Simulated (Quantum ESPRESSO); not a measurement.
Output of a Quantum ESPRESSO run (abridged):

```
     Message from routine setup:
     using ibrav=0 with symmetry is DISCOURAGED, use correct ibrav instead
     G-vector sticks info
     --------------------
     sticks:   dense  smooth     PW     G-vecs:    dense   smooth      PW
     Sum        1117     885    277                28353    20341    3407

     bravais-lattice index     =            0
     lattice parameter (alat)  =       8.4029  a.u.
     unit-cell volume          =     593.3248 (a.u.)^3
     number of atoms/cell      =            8
     number of atomic types    =            3
     number of electrons       =        66.00
     number of Kohn-Sham states=           39
     kinetic-energy cutoff     =      40.0000  Ry
     charge density cutoff     =     200.0000  Ry
     scf convergence threshold =      1.0E-09
     mixing beta               =       0.7000
     number of iterations used =            8  plain     mixing
     Exchange-correlation= SLA  PW   PSX  PSC
                           (   1   4  10   8   0   0   0)

     crystal axes: (cart. coord. in units of alat)
               a(1) = (   1.000000   0.000000   0.000000 )
               a(2) = (   0.000000   1.000000   0.000000 )
               a(3) = (   0.000000   0.000000   1.000000 )

     reciprocal axes: (cart. coord. in units 2 pi/alat)
               b(1) = (  1.000000  0.000000  0.000000 )
               b(2) = (  0.000000  1.000000  0.000000 )
               b(3) = (  0.000000  0.000000  1.000000 )

     ./mg_pbesol_v1.4.uspp.F.UPF
     Pseudo is Ultrasoft, Zval = 10.0
     Using radial grid of  821 points,  7 beta functions with:
     Q(r) pseudized with  8 coefficients,  rinner =    1.200   1.200   1.200
                                                       1.200   1.200

     ./cd_pbesol_v1.uspp.F.UPF
     Pseudo is Ultrasoft + core correction, Zval = 12.0
     Using radial grid of  889 points,  6 beta functions with:
   [... lines left out ...]
         1        Mg     tau(   1) = (  0.0000000  0.5000000  0.5000000  )
         2        Mg     tau(   2) = (  0.5000000  0.0000000  0.5000000  )
         3        Mg     tau(   3) = (  0.5000000  0.5000000  0.0000000  )
         4        Cd     tau(   4) = (  0.0000000  0.0000000  0.0000000  )
         5        O      tau(   5) = (  0.5000000  0.0000000  0.0000000  )
         6        O      tau(   6) = (  0.0000000  0.5000000  0.0000000  )
         7        O      tau(   7) = (  0.0000000  0.0000000  0.5000000  )
         8        O      tau(   8) = (  0.5000000  0.5000000  0.5000000  )

     number of k points=    20
                       cart. coord. in units 2pi/alat
        k(    1) = (   0.0000000   0.0000000   0.0000000), wk =   0.0092593
        k(    2) = (   0.0000000   0.0000000   0.1666667), wk =   0.0555556
        k(    3) = (   0.0000000   0.0000000   0.3333333), wk =   0.0555556
   [... 17 lines left out ...]

     Dense  grid:    28353 G-vectors     FFT dimensions: (  40,  40,  40)

     Smooth grid:    20341 G-vectors     FFT dimensions: (  36,  36,  36)

     Initial potential from superposition of free atoms

     starting charge      64.5993, renormalised to      66.0000

     negative rho (up, down):  1.955E-02 0.000E+00
     Self-consistent Calculation

     iteration #  1     ecut=    40.00 Ry     beta= 0.70
     Davidson diagonalization with overlap

---- Real-time Memory Report at c_bands before calling an iterative solver
           147 MiB given to the printing process from OS
            62 MiB allocation reported by mallinfo(arena+hblkhd)
------------------
     ethr =  1.00E-02,  avg # of iterations =  4.2

     negative rho (up, down):  1.925E-02 0.000E+00

     total energy              =    -618.85896622 Ry
     estimated scf accuracy    <       1.33919840 Ry

     iteration #  2     ecut=    40.00 Ry     beta= 0.70
     Davidson diagonalization with overlap

---- Real-time Memory Report at c_bands before calling an iterative solver
           191 MiB given to the printing process from OS
            72 MiB allocation reported by mallinfo(arena+hblkhd)
------------------
     ethr =  2.03E-03,  avg # of iterations =  3.6

     negative rho (up, down):  1.975E-02 0.000E+00

     total energy              =    -619.16057616 Ry
   [... lines left out ...]
     estimated scf accuracy    <       0.00870456 Ry

   [... 4 blocks of this kind left out ...]

     iteration #  8     ecut=    40.00 Ry     beta= 0.70
     Davidson diagonalization with overlap

---- Real-time Memory Report at c_bands before calling an iterative solver
           195 MiB given to the printing process from OS
            76 MiB allocation reported by mallinfo(arena+hblkhd)
------------------
     ethr =  1.77E-09,  avg # of iterations =  4.0

     negative rho (up, down):  1.986E-02 0.000E+00

     total energy              =    -619.46106436 Ry
     estimated scf accuracy    <       0.00000029 Ry

     iteration #  9     ecut=    40.00 Ry     beta= 0.70
     Davidson diagonalization with overlap

---- Real-time Memory Report at c_bands before calling an iterative solver
           195 MiB given to the printing process from OS
            77 MiB allocation reported by mallinfo(arena+hblkhd)
------------------
     ethr =  4.43E-10,  avg # of iterations =  2.1

     negative rho (up, down):  1.986E-02 0.000E+00
     End of self-consistent calculation

          k = 0.0000 0.0000 0.0000 (  2517 PWs)   bands (ev):

   -65.1848 -65.1809 -65.1809 -32.1613 -32.1613 -32.1613 -32.1450 -32.1450
   -32.1450 -32.1337 -32.1337 -32.1337  -9.2511  -8.2310  -8.2310  -7.9890
     2.2033   2.2033   2.2033   2.9758   2.9758   3.6722   3.6722   3.6722
     6.0055   6.0055   6.0055   6.1010   6.1010   6.1010   7.2179   7.2179
     7.2179   9.9939  14.1942  15.5754  15.5754  16.9780  16.9780

     occupation numbers
     1.0000   1.0000   1.0000   1.0000   1.0000   1.0000   1.0000   1.0000
     1.0000   1.0000   1.0000   1.0000   1.0000   1.0000   1.0000   1.0000
     1.0000   1.0000   1.0000   1.0000   1.0000   1.0000   1.0000   1.0000
     1.0000   1.0000   1.0000   1.0000   1.0000   1.0000   1.0000   1.0000
     1.0000   0.0000   0.0000   0.0000   0.0000   0.0000   0.0000

          k = 0.0000 0.0000 0.1667 (  2529 PWs)   bands (ev):

   -65.1846 -65.1812 -65.1809 -32.1602 -32.1602 -32.1596 -32.1452 -32.1452
   -32.1452 -32.1358 -32.1345 -32.1345  -9.1714  -8.2570  -8.2216  -7.9982
     2.1146   2.1146   2.2049   2.3448   2.9762   3.8506   3.8506   4.0638
     5.8831   5.8831   6.0040   6.1454   6.1618   6.1618   6.7439   7.1529
     7.1529  10.7249  14.5018  15.6709  15.9531  17.1150  17.1150

     occupation numbers
     1.0000   1.0000   1.0000   1.0000   1.0000   1.0000   1.0000   1.0000
     1.0000   1.0000   1.0000   1.0000   1.0000   1.0000   1.0000   1.0000
     1.0000   1.0000   1.0000   1.0000   1.0000   1.0000   1.0000   1.0000
     1.0000   1.0000   1.0000   1.0000   1.0000   1.0000   1.0000   1.0000
     1.0000   0.0000   0.0000   0.0000   0.0000   0.0000   0.0000

   [... 18 blocks of this kind left out ...]

     highest occupied, lowest unoccupied level (ev):     9.0566    9.9939

!    total energy              =    -619.46106442 Ry
     estimated scf accuracy    <          3.3E-10 Ry

     The total energy is the sum of the following terms:
     one-electron contribution =    -290.97258984 Ry
     hartree contribution      =     175.19806097 Ry
     xc contribution           =    -118.32888872 Ry
     ewald contribution        =    -385.35764683 Ry

     convergence has been achieved in   9 iterations

     negative rho (up, down):  1.986E-02 0.000E+00

     Forces acting on atoms (cartesian axes, Ry/au):

     atom    1 type  1   force =     0.00000000    0.00000000    0.00000000
   [... zero for the other atoms too ...]

     Total force =     0.000000     Total SCF correction =     0.000000

     negative rho (up, down):  1.986E-02 0.000E+00
          total   stress  (Ry/bohr**3)                   (kbar)     P=      -47.00
  -0.00031953   0.00000000   0.00000000          -47.00        0.00        0.00
   0.00000000  -0.00031953   0.00000000            0.00      -47.00        0.00
   0.00000000   0.00000000  -0.00031953            0.00        0.00      -47.00

   JOB DONE.
```

**Question.** Write an input that gives this output.

**Answer.** Other spellings and defaults could give the same log, and not every line can be read from it. The input that was run (DFT, PBEsol, plane waves, GBRV 1.5 ultrasoft (PBESOL) pseudopotentials):

```fortran
&control
   calculation = 'scf'
   prefix = 'Mg3CdO4'
   outdir = './out'
   pseudo_dir = './'
   verbosity = 'high'
   tprnfor = .true.
   tstress = .true.
/
&system
   ibrav = 0
   nat = 8
   ntyp = 3
   ecutwfc = 40
   ecutrho = 200
   occupations = 'fixed'
   nbnd = 39
/
&electrons
   conv_thr = 1.0d-9
/
ATOMIC_SPECIES
Mg    24.3050  mg_pbesol_v1.4.uspp.F.UPF
Cd   112.4140  cd_pbesol_v1.uspp.F.UPF
O     15.9990  o_pbesol_v1.2.uspp.F.UPF
CELL_PARAMETERS bohr
   8.4029317748     0.0000000000     0.0000000000
   0.0000000000     8.4029317748     0.0000000000
   0.0000000000     0.0000000000     8.4029317748
ATOMIC_POSITIONS alat
Mg    0.0000000000    0.5000000000    0.5000000000
Mg    0.5000000000    0.0000000000    0.5000000000
Mg    0.5000000000    0.5000000000    0.0000000000
Cd    0.0000000000    0.0000000000    0.0000000000
O     0.5000000000    0.0000000000    0.0000000000
O     0.0000000000    0.5000000000    0.0000000000
O     0.0000000000    0.0000000000    0.5000000000
O     0.5000000000    0.5000000000    0.5000000000
K_POINTS automatic
6 6 6  0 0 0
```

The starting cell comes from a database of computed structures (which also holds hypothetical and non-ambient phases and stackings), without a prior relaxation at this level. With a pressure of about -5 GPa the cell is away from its equilibrium volume at this level.
